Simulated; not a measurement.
Base system: BP in the zinc blende structure (space group F-43m, No. 216; a = 4.548 Å). Axes: x, y, z lie along the cube axes.

The values are results of PBE (PAW, spin-orbit coupling left out), earlier PAW set, not measurements.

Before the change:

```
Item       Result
--------  -------
Band gap  1.25 eV
```

The change: a pure shear with ε_xy = ε_yx = -0.0146, atoms relaxed at fixed cell.

Q: Predict the new stress and band gap.

A: The stress (xx, yy, zz, yz, xz, xy; compression positive) amounts to (0.16, 0.16, -0.01, 0.00, 0.00, 5.39) GPa; the band gap decreases by 0.22 eV to 1.03 eV.

The cells carry an imposed strain or load. No phonon test of stability was made.
